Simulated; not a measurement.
Consider P in the black-P type structure (space group Cmce, No. 64; a = 3.3504 Å, b = 9.8975 Å, c = 3.8259 Å; layered, stacked along the Cartesian y axis).

Method: DFT with PBEsol-D3(BJ), PAW potentials and a 420 eV plane-wave cutoff, no spin-orbit coupling, earlier PAW set.

For the base:

The density comes out as 3.24 g/cm³ and the shortest interatomic distance comes out as 2.234 Å. At this level the cell relaxes to a metal that is much denser than real black phosphorus, a semiconductor, and far too short along c. The changes below are those of this compressed state.

It is then changed as follows: the layers are restacked (one layer a cell, next layer shifted by [0, 1/2], start Cccm; a/√3 is a third of the long diagonal of a hexagonal layer's cell, and shifts in brackets are in units of the in-plane vectors) and relaxed.

Starting cell:

```
P
1.0
   -3.35036     0.00000     0.00000
    0.00000    -3.82595     0.00000
    0.00000     1.91297     4.94876
P
4
Direct
  0.00000   0.94322   0.00000
  0.50000   0.55678   0.00000
  0.50000   0.66562   0.44480
  0.00000   0.27918   0.44480
```

### Question
How does this affect the gap between layers, energy relative to the base, density, layer repeat distance and shortest interatomic distance?

### Answer
The gap between layers amounts to 2.76 Å; the energy goes up by 0.01 eV/atom (to 0.01 eV only: unlike meshes or grids); the density increases by 0.03 g/cm³, from 3.24 g/cm³ to 3.27 g/cm³; the layer repeat distance amounts to 4.97 Å; the shortest interatomic distance increases by 0.0103 Å (2.234 Å → 2.245 Å).

No phonon test of stability was made.
